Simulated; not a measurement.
Structure of liquid or glassy (it is in mid-quench) titania (Ti36O72) (periodic cell): The frame is taken from the quench, at a set temperature of 1170 K (mean kinetic temperature of the ramp that ends there 1264 K), run with the CHGNet potential and a short-range wall. O atoms were pushed apart under 1.9 Å during the dynamics, to hinder bonds among them. The volume is set by the preparation, not predicted. It is a model cell: composition and starting density were chosen by hand, and all elements were melted together. The stretch lasted under a few ps.

```
CELL_PARAMETERS angstrom
     10.84886     0.00000     0.00000
      0.00000    10.84886     0.00000
      0.00000     0.00000    10.84886
ATOMIC_POSITIONS crystal
  Ti 0.07063 0.03336 0.01435
  Ti 0.26637 0.62753 0.34005
  Ti 0.20771 0.33723 0.62598
  Ti 0.00215 0.57487 0.05072
  Ti 0.97339 0.67844 0.35667
  Ti 0.45936 0.57753 0.57075
  Ti 0.73249 0.64938 0.98810
  Ti 0.45168 0.62271 0.14219
  Ti 0.18595 0.75169 0.84735
  Ti 0.66799 0.16888 0.09820
  Ti 0.03680 0.37066 0.45434
  Ti 0.23719 0.88367 0.23499
  Ti 0.16791 0.34911 0.19516
  Ti 0.06826 0.33194 0.92628
  Ti 0.76343 0.94725 0.88082
  Ti 0.92555 0.20757 0.21768
  Ti 0.90167 0.87858 0.10114
  Ti 0.95427 0.85647 0.63361
  Ti 0.14923 0.62279 0.61722
  Ti 0.97970 0.15973 0.73508
  Ti 0.74927 0.45651 0.47786
  Ti 0.70205 0.01032 0.62811
  Ti 0.36394 0.14457 0.15067
  Ti 0.27228 0.13770 0.45001
  Ti 0.66514 0.42440 0.15168
  Ti 0.83657 0.99055 0.36324
  Ti 0.21146 0.01123 0.74572
  Ti 0.56751 0.32862 0.71800
  Ti 0.42978 0.87061 0.69866
  Ti 0.45514 0.92720 0.40619
  Ti 0.58676 0.21808 0.40092
  Ti 0.51052 0.09813 0.87120
  Ti 0.62436 0.68862 0.34482
  Ti 0.44384 0.37849 0.97193
  Ti 0.84324 0.43776 0.78037
  Ti 0.42947 0.62446 0.86892
  O  0.09460 0.46394 0.60664
  O  0.14352 0.72338 0.29899
  O  0.10431 0.12287 0.84122
  O  0.77344 0.62511 0.40919
  O  0.29436 0.61825 0.51594
  O  0.18519 0.30820 0.46254
  O  0.46809 0.25849 0.83485
  O  0.54628 0.16411 0.23771
  O  0.61120 0.15464 0.71013
  O  0.07261 0.86484 0.09550
  O  0.07439 0.54552 0.41983
  O  0.91831 0.28208 0.83152
  O  0.35743 0.53784 0.00760
  O  0.59281 0.94181 0.80515
  O  0.74033 0.03210 0.20304
  O  0.72714 0.83554 0.99289
  O  0.95841 0.50645 0.89881
  O  0.22283 0.14013 0.61886
  O  0.97356 0.04852 0.16304
  O  0.19641 0.00869 0.38747
  O  0.31026 0.72854 0.18014
  O  0.59000 0.31141 0.03748
  O  0.60802 0.34888 0.54608
  O  0.52338 0.94558 0.57884
  O  0.59657 0.56741 0.49775
  O  0.96045 0.58467 0.22822
  O  0.86786 0.47663 0.61702
  O  0.80094 0.88654 0.73696
  O  0.90152 0.99873 0.94979
  O  0.63507 0.63677 0.19048
  O  0.22237 0.04664 0.10312
  O  0.77087 0.58781 0.83433
  O  0.70040 0.10327 0.45957
  O  0.92675 0.12198 0.37119
  O  0.04295 0.30868 0.29862
  O  0.15424 0.91596 0.88251
  O  0.69698 0.10907 0.94033
  O  0.23090 0.48036 0.25615
  O  0.45365 0.62328 0.32832
  O  0.86745 0.34990 0.43845
  O  0.04152 0.24963 0.61035
  O  0.04996 0.72888 0.74777
  O  0.11724 0.67461 0.97311
  O  0.36839 0.78089 0.87816
  O  0.26358 0.60526 0.75575
  O  0.02903 0.24483 0.06842
  O  0.06601 0.97863 0.66181
  O  0.90271 0.83069 0.26573
  O  0.48176 0.09019 0.03889
  O  0.38937 0.96762 0.23811
  O  0.76479 0.49318 0.05528
  O  0.83370 0.90731 0.52001
  O  0.31301 0.23860 0.28350
  O  0.79728 0.28168 0.13790
  O  0.36885 0.05438 0.78882
  O  0.54915 0.67628 0.98744
  O  0.48403 0.45123 0.13956
  O  0.01337 0.74880 0.51926
  O  0.67661 0.38594 0.32258
  O  0.31334 0.27548 0.04004
  O  0.10647 0.44159 0.07114
  O  0.48446 0.71078 0.69278
  O  0.26435 0.86695 0.64437
  O  0.58919 0.85614 0.34901
  O  0.84681 0.08006 0.65261
  O  0.51262 0.47992 0.84865
  O  0.33884 0.80671 0.42339
  O  0.45640 0.12350 0.45680
  O  0.89530 0.71053 0.04809
  O  0.19093 0.33386 0.80294
  O  0.70198 0.34370 0.79958
  O  0.39869 0.41595 0.61338
```

These are PBE, scalar-relativistic without spin-orbit coupling (plane waves to 420 eV, PAW) values and carry that method's errors. Sampling: the zone centre alone; Fermi-Dirac width 0.1 eV; no spin polarisation.

Problem. What static pressure (without the ions' kinetic part) does the frame have on this sampling and cutoff?

Solution. 3.97 GPa

Problem. Give the DFT forces beside those of the CHGNet potential, and the mean absolute difference of the components.

Solution. 
```csv
atom,Fx,Fy,Fz,Fx CHGNet,Fy CHGNet,Fz CHGNet
Ti1,2.05,-0.04,-0.11,1.99,-0.22,-0.32
Ti2,0.57,0.31,0.51,0.72,0.19,0.51
Ti3,2.40,-0.55,4.70,2.35,-0.79,4.16
Ti4,0.39,1.69,-0.74,0.03,1.91,-0.46
Ti5,-0.52,-0.36,-0.60,-0.57,0.04,-0.39
Ti6,-3.68,-0.98,1.96,-3.24,-0.72,1.87
Ti7,-0.58,0.84,-1.94,-0.41,0.92,-1.75
Ti8,0.61,-0.28,-1.11,0.11,0.01,-0.92
Ti9,0.35,-0.64,1.18,0.63,-0.44,0.94
Ti10,-0.51,-3.85,0.01,-0.36,-3.38,0.35
Ti11,-4.58,3.24,2.35,-4.37,3.25,1.72
Ti12,0.45,0.33,-0.33,0.07,0.17,-0.04
Ti13,3.53,-1.47,-0.81,3.16,-1.56,-0.80
Ti14,0.36,1.29,-1.36,0.44,1.26,-1.48
Ti15,-4.12,0.74,1.14,-3.86,1.15,0.78
Ti16,-0.06,-1.87,-0.68,0.25,-1.60,-0.47
Ti17,-0.72,-0.81,1.08,-0.98,-0.76,1.05
Ti18,0.63,0.00,1.09,0.57,0.44,1.28
Ti19,-0.48,1.22,0.53,-0.29,0.81,0.41
Ti20,-1.20,-1.16,-3.73,-0.66,-1.20,-3.54
Ti21,-0.39,0.09,0.67,-0.14,-0.05,0.46
Ti22,-1.36,1.27,0.66,-1.43,0.82,0.57
Ti23,0.04,-0.83,-0.24,0.08,-0.71,0.05
Ti24,-0.28,0.56,-0.53,0.08,0.56,-0.20
Ti25,-2.41,-1.13,3.23,-2.49,-1.23,3.27
Ti26,-2.01,0.13,-1.22,-2.04,-0.14,-1.13
Ti27,0.24,-0.34,-0.52,0.14,-0.29,-0.50
Ti28,-0.14,-0.94,-1.99,-0.52,-0.40,-1.61
Ti29,0.68,0.21,1.56,-0.03,0.40,1.37
Ti30,-1.65,-0.37,0.01,-1.90,-0.16,0.45
Ti31,0.88,-0.40,0.28,1.03,-0.56,0.22
Ti32,2.32,-1.51,-1.28,2.00,-1.46,-1.02
Ti33,-0.01,-1.24,1.51,-0.30,-0.97,1.62
Ti34,-1.16,0.39,1.43,-1.19,-0.10,1.19
Ti35,-1.05,1.79,-0.93,-0.71,1.92,-1.06
Ti36,-1.05,1.37,0.41,-0.97,1.12,-0.04
O37,1.14,-0.07,2.00,1.21,0.91,1.97
O38,-1.92,2.70,0.53,-1.90,2.74,0.21
O39,-0.27,0.98,2.66,-0.22,0.89,2.70
O40,1.80,0.30,-0.73,1.92,0.42,-0.69
O41,-0.55,-0.62,0.05,-0.72,-0.77,0.42
O42,4.00,-1.92,-1.45,3.99,-1.87,-1.61
O43,-2.02,0.65,1.64,-1.97,0.93,1.49
O44,0.46,1.49,1.02,0.39,1.49,0.78
O45,-0.04,-1.01,-1.07,0.07,-1.26,-1.08
O46,-0.15,1.14,-0.01,0.50,1.08,0.07
O47,0.08,-0.11,0.30,0.32,-0.70,0.59
O48,1.29,0.54,1.23,0.99,0.54,1.37
O49,-0.82,1.11,-1.55,-0.94,1.05,-1.22
O50,-1.21,0.66,-0.54,-1.28,0.66,-0.56
O51,1.51,0.33,0.54,1.50,0.04,0.46
O52,0.58,-0.38,1.02,0.54,-0.88,1.39
O53,1.81,-2.49,0.37,1.69,-2.71,0.22
O54,2.30,1.16,-1.50,2.19,1.18,-1.72
O55,0.06,0.52,-0.16,-0.26,0.62,-0.09
O56,0.63,0.29,-0.48,0.35,0.17,-0.75
O57,1.36,0.36,-0.66,1.17,0.35,-0.52
O58,0.90,-0.26,-0.34,0.84,-0.27,-0.42
O59,1.39,-0.99,-0.86,1.38,-0.81,-1.03
O60,-0.24,-1.09,-0.68,0.00,-1.02,-0.58
O61,0.63,1.02,-0.58,0.73,0.73,-0.58
O62,-0.36,-0.93,-1.59,-0.45,-1.36,-2.02
O63,-1.90,0.04,1.39,-1.67,0.00,1.33
O64,1.15,-2.32,-1.80,1.27,-2.17,-2.11
O65,3.35,0.09,1.09,3.41,0.27,1.14
O66,0.31,-0.19,-0.71,0.60,-0.42,-0.95
O67,-0.16,-0.17,0.48,-0.33,-0.27,0.34
O68,-1.51,1.42,1.28,-1.61,1.41,1.12
O69,-0.61,-0.28,-0.77,-0.53,-0.26,-0.67
O70,0.17,-0.41,0.35,0.27,-0.22,0.28
O71,-0.20,-0.35,-2.38,-0.50,-0.48,-2.19
O72,0.15,0.45,0.49,-0.03,0.46,0.87
O73,-0.53,-0.02,0.64,-0.57,-0.06,0.43
O74,1.13,0.77,0.59,1.21,0.74,0.58
O75,-0.09,-0.40,-0.63,0.18,-0.42,-0.56
O76,0.88,-0.89,-1.00,0.45,-0.56,-0.66
O77,-1.70,0.55,0.29,-1.66,0.30,0.51
O78,-0.13,-0.18,-2.08,-0.39,-0.28,-2.30
O79,0.35,-0.77,1.01,0.47,-0.80,1.05
O80,-1.03,1.37,-0.49,-1.13,1.77,-0.52
O81,-1.26,0.35,-1.01,-1.03,0.25,-0.72
O82,0.85,-1.92,-0.09,0.88,-1.72,-0.36
O83,-2.91,-0.49,-0.90,-3.00,-0.57,-0.87
O84,-0.78,0.74,1.67,-0.84,0.97,1.83
O85,0.73,-0.18,-1.04,0.76,-0.26,-1.19
O86,-0.61,-0.21,0.76,-0.51,-0.27,0.73
O87,2.23,1.88,-1.49,2.34,1.65,-1.53
O88,-0.86,-0.01,-2.43,-0.83,0.03,-2.31
O89,-1.39,-0.44,0.16,-1.32,-0.26,0.17
O90,-0.61,-0.34,0.46,-0.50,-0.29,0.42
O91,0.32,-1.95,-0.13,0.67,-1.71,0.10
O92,0.19,-0.51,0.60,0.34,-0.48,0.52
O93,1.03,0.60,1.30,1.04,0.55,1.38
O94,0.79,-0.39,0.55,0.83,-0.52,0.55
O95,-0.91,-0.08,-0.41,-0.98,-0.10,-0.57
O96,-0.42,0.37,0.86,-0.55,0.37,0.77
O97,0.54,0.12,-1.72,0.59,0.05,-1.45
O98,0.30,-2.06,-1.11,0.41,-1.91,-0.91
O99,1.62,0.47,2.15,1.68,0.02,1.96
O100,1.48,-1.22,-0.14,1.54,-0.99,-0.21
O101,0.89,2.66,1.67,1.13,2.31,1.45
O102,0.71,-1.29,-1.87,0.86,-1.40,-1.84
O103,1.41,2.27,-1.55,1.29,2.13,-1.76
O104,-2.28,-0.03,-0.26,-2.10,0.10,-0.22
O105,-1.10,-0.04,-0.53,-1.30,0.24,-0.53
O106,-0.90,0.60,0.64,-1.12,0.44,0.82
O107,1.83,1.58,0.30,1.78,1.48,0.32
O108,-0.42,0.74,0.41,-0.70,0.44,0.40
```
(forces in eV/Å)
Mean absolute difference 0.171 eV/Å against an r.m.s. DFT component of 1.29 eV/Å.
